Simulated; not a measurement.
## The (111)A surface of zinc-blende AlAs, Al-terminated, SH on every top atom (bottom of the slab: 3 H on 4 bottom sites)

The numbers are results of PBE (plane waves to 420 eV, PAW), not measurements.

Set-up: 43 atoms, 14.9 Å thick at the start with caps and adatoms; mesh 3x3x1; 0.025 eV smearing; dipole correction on; 8 atoms held, the rest relaxed; no symmetry held; spin-polarised, no spin-orbit, no U. The slab shows no gap over 0.04 eV on its mesh. The starting moment vanished. It is one candidate, not shown to be the stable structure of the face.

```yaml
work_function_of_the_top_face: 6.25 eV
energy_released_by_relaxation: 0.80 eV
cost: roughly 2.0 core-hours
```
